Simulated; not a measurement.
# Sn with two functionals, Sn → Mo

Base system: Sn (space group I4_1/amd, No. 141; a = 5.9470 Å, c = 3.2123 Å).

(Cell as relaxed with PBE.)

Levels (PAW): PBE (420 eV, no spin-orbit coupling); r2SCAN (500 eV, spin-orbit coupling left out).

Each level relaxes its own structure.

```csv
base,PBE,r2SCAN
volume per atom,28.40 Å³,27.58 Å³
lattice parameter a,11.238 bohr,11.123 bohr
band gap,zero,zero
```

Perturbation: full substitution Sn → Mo; the structure is relaxed again.

```tsv
quantity	PBE	r2SCAN
c/a ratio	0.522	?
shortest interatomic distance	4.940 bohr	?
```

### Question
What does r2SCAN give?

### Answer

- c/a ratio, r2SCAN: 0.524
- shortest interatomic distance, r2SCAN: 4.913 bohr

PBE's c/a ratio lies 0.002 below r2SCAN's; PBE's shortest interatomic distance lies 0.027 bohr above r2SCAN's (0.5 %). Neither level is exact; r2SCAN is the comparison here, not a measurement.

Stability against distortions was not tested. As relaxed here, Mo is a hypothetical phase, not in the database extracts checked. All final runs are without spin polarisation.
